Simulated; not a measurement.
System: interstitial C in WN (P-6m2) (neutral cell). Method: PBE, PAW (plane waves to 420 eV).

Settings: 54 host sites, the relaxed PBE lattice, a 2×2×2 k-point mesh shifted by half a step along c, smearing 0.10 eV, spin-restricted, no image-charge correction. Energies are static. Spin-orbit coupling is left out. The host's phase is taken as given; its stability against other phases was not computed. Sites that were not tried may lie lower.

Barriers: single points on a 4×4×3 k-point mesh shifted by half a step along c at the bands' geometries (they differ from the bands' own by up to 0.17 eV, and are uncertain by about as much).

The step: several atoms move together, C the farthest. Atoms about the jump, Cartesian Å from the middle of the jump, before and after:

```
atom     x0     y0     z0     x1     y1     z1
----  -----  -----  -----  -----  -----  -----
C1     0.00   0.00   0.83   0.00   0.00  -0.83
N2     0.02   0.01   2.15   0.00   0.00   1.59
N3     0.00   0.00  -1.59   0.02   0.01  -2.15
W4    -1.51  -0.87  -0.16  -1.51  -0.87   0.16
W5     1.51  -0.87  -0.17   1.51  -0.87   0.17
W6     0.00   1.74  -0.17   0.00   1.74   0.17
N7    -1.41  -2.45   1.40  -1.42  -2.53   1.50
N8    -2.83   0.01   1.40  -2.90   0.03   1.50
N9     1.43  -2.53  -1.50   1.42  -2.45  -1.42
N10    2.91   0.03  -1.50   2.84   0.01  -1.41
N11    1.48   2.50  -1.50   1.42   2.46  -1.41
N12   -1.47   2.50  -1.50  -1.41   2.46  -1.42
N13    1.42  -2.45   1.42   1.43  -2.53   1.50
N14    2.84   0.01   1.41   2.91   0.03   1.50
N15   -1.41   2.46   1.42  -1.48   2.50   1.50
N16   -1.42  -2.53  -1.50  -1.41  -2.45  -1.40
N17    1.42   2.46   1.41   1.48   2.50   1.50
N18   -2.90   0.03  -1.50  -2.83   0.01  -1.40
W19    0.01  -3.33  -0.04   0.01  -3.33   0.04
W20   -2.88   1.67  -0.04  -2.88   1.67   0.04
W21    2.89   1.67   0.01   2.89   1.67  -0.01
W22   -1.51  -0.87   3.05  -1.45  -0.84   2.91
W23    0.00   1.68  -2.93   0.01   1.78  -3.04
W24    1.46  -0.84  -2.93   1.55  -0.88  -3.04
W25    1.55  -0.88   3.04   1.46  -0.84   2.93
W26    0.01   1.78   3.04   0.00   1.68   2.93
W27   -1.45  -0.84  -2.91  -1.51  -0.87  -3.05
```

Where do these atoms stand at the saddle point, and how high is it?


```csv
atom,x,y,z
C1,0.01,0.01,0.00
N2,0.02,0.02,1.84
N3,0.00,0.01,-1.85
W4,-1.71,-0.98,-0.03
W5,1.74,-0.98,0.01
W6,0.01,2.00,0.01
N7,-1.40,-2.47,1.54
N8,-2.85,0.04,1.55
N9,1.43,-2.48,-1.56
N10,2.87,0.03,-1.56
N11,1.45,2.48,-1.56
N12,-1.44,2.49,-1.56
N13,1.43,-2.47,1.56
N14,2.88,0.04,1.56
N15,-1.44,2.49,1.56
N16,-1.41,-2.48,-1.57
N17,1.46,2.49,1.56
N18,-2.86,0.03,-1.58
W19,0.01,-3.31,-0.01
W20,-2.87,1.67,-0.01
W21,2.90,1.68,0.01
W22,-1.42,-0.81,2.93
W23,0.01,1.67,-2.95
W24,1.44,-0.82,-2.95
W25,1.45,-0.81,2.95
W26,0.01,1.68,2.95
W27,-1.43,-0.82,-2.97
```
It lies 3.33 eV above the start and 3.33 eV above the end. The saddle point's order was not checked, and it lies on a symmetry element of the cell, where a band can be held.
